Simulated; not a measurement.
wurtzite ZnO: the defect Sn on the Zn site + O vacancy

The numbers are results of PBE, PAW (plane waves to 420 eV), not measurements. Cell: 96 sites, 3×2×2 repeats of a cell of 8 atoms; final energies on a 2×2×2 shifted mesh. Sites at the start: the Zn site; O 2.00 Å away. Finite-size correction: monopole term and site-potential alignment. Dielectric constants: PBE linear response of the host. Host gap at this level: 0.74 eV. Finite-size and sampling errors can reach tenths of an eV here. The semilocal functional narrows the gap, so deep levels can fall outside it. Spin–orbit coupling is left out. Each state is the lowest found from its start.

Formation energies E_f are given with the Fermi level at the valence-band maximum. Chemical conditions: O-rich (Δμ(O) = 0.00 eV, Δμ(Zn) = -2.85 eV, Δμ(Sn) = -4.88 eV, bounded by SnO2 (Pnnm); only phases computed here count, gases as isolated molecules at 0 K). Reference phases: O: O2 molecule in a box, Sn: beta tin, Zn: hcp Zn.

The name describes the start; the neighbours show where the atoms ended.

Charges with a result: +2, +1, 0, −1. Others weren't obtained, and one of them could lie lower, also by skipping a charge.

```csv
charge,moment (μB),largest move off a lattice site (Å),neighbours of the last Sn atom of the defect at the end (Å),image correction with alignment (eV),"E_f, O-rich (eV)"
+2,not spin-polarised,0.39,"O 2.09, O 2.09, O 2.11",0.80,3.71
+1†,quenched,0.40,"O 2.10, O 2.10, O 2.11",0.29,–
0†,not spin-polarised,0.41,"O 2.10, O 2.10, O 2.11",0.00,–
−1†,quenched,0.30,"O 2.14, O 2.14, O 2.17",0.00,–
```

† Not settled in this cell, so no formation energy or level is given: charge +1: a level filled in part, carriers not clearly localised, level within 0.1 eV of a band edge or past it; charge 0: carriers not clearly localised, level within 0.1 eV of a band edge or past it; charge −1: a level filled in part, carriers not clearly localised, level within 0.1 eV of a band edge or past it.

Starting moments that weren't kept: charge +1 began with 1 μB and ended with 0.0; charge −1 began with 1 μB and ended with 0.0.

Flagged in the runs: a doubtful potential alignment, a host whose relaxation on this sampling wasn't shown to rest.

All states together cost roughly 7 core-hours.
